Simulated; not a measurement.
# Energy of Mg2Ge (space group No. 164) less that of antifluorite Mg2Ge, by level of theory

The No. 164 phase is a hypothetical layered cell of the CdI2 type, with Ge on the Cd site and Mg on the I sites. No measured value is used here.

| level (code) | value (meV/atom) |
|---|---|
| PBE | 259 |
| PBEsol | [?] |
| PBE-D3(BJ) | 243 |

**Question.** What belongs in the gaps?

**Answer.** 
- PBEsol, value (meV/atom): 254

Each level is taken at its own relaxed cell. The program's density-functional and Hartree–Fock values are scalar-relativistic unless marked +SOC, with PAW data made under PBE.
